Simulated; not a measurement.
The parent structure is AgI in the rock salt structure (space group Fm-3m, No. 225; a = 6.031 Å; a model cell, its experimental status unchecked).

One thing is altered: an isotropic linear strain of +2.02 %, atoms relaxed at fixed cell.

Levels (PAW): PBE-D3(BJ) (420 eV, without spin-orbit coupling); HSE06 (420 eV, no spin-orbit coupling).

The geometry is relaxed with PBE-D3(BJ).

| Property | Value |
|---|---|
| PBE-D3(BJ) band gap | 0.72 eV |

With HSE06 at the same geometry, the band gap increases by 1.14 eV to 1.86 eV.

Single points use the geometry relaxed with PBE-D3(BJ). The hybrid gap comes from the SCF mesh plus the semilocal run's edge points and a few special points and is an upper bound. Spin-orbit coupling, missing from the scalar runs, can matter with I. Whether these cells are dynamically stable was not tested. The base started in Pnma and relaxed to Fm-3m at this level. This is not the structure that AgI has at room temperature and ambient pressure.
